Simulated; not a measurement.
Strongest site found for several adsorbates on Ti3Al (0001) (Al + 3 Ti on top).

Host crystal: Ti3Al, a metal or without a clear band gap (PBE).

Method: PBE (plane waves to 420 eV, PAW).

Counted are starts at which the adsorbate stayed whole and on top. Thin slabs; no dispersion, zero-point or thermal terms; negative values mean binding.

```json
[
 {"adsorbate, area an adsorbate": "Cl, 29 Å²", "reference": "½ Cl2(g)", "bonded to": "3 Ti", "E_ads (eV)": "-3.57", "shortest bond to the host (Å)": "[?]"},
 {"adsorbate, area an adsorbate": "H, 29 Å²", "reference": "½ H2(g)", "bonded to": "3 Ti", "E_ads (eV)": "-1.20", "shortest bond to the host (Å)": "2.01"},
 {"adsorbate, area an adsorbate": "N, 29 Å²", "reference": "½ N2(g)", "bonded to": "3 Ti", "E_ads (eV)": "[?]", "shortest bond to the host (Å)": "[?]"},
 {"adsorbate, area an adsorbate": "F, 29 Å²", "reference": "½ F2(g)", "bonded to": "3 Ti", "E_ads (eV)": "[?]", "shortest bond to the host (Å)": "2.11"}
]
```

### Question
What belongs in the gaps?

### Answer

- Cl, 29 Å², shortest bond to the host (Å): 2.53
- N, 29 Å², E_ads (eV): -2.80
- N, 29 Å², shortest bond to the host (Å): 1.89
- F, 29 Å², E_ads (eV): -5.46
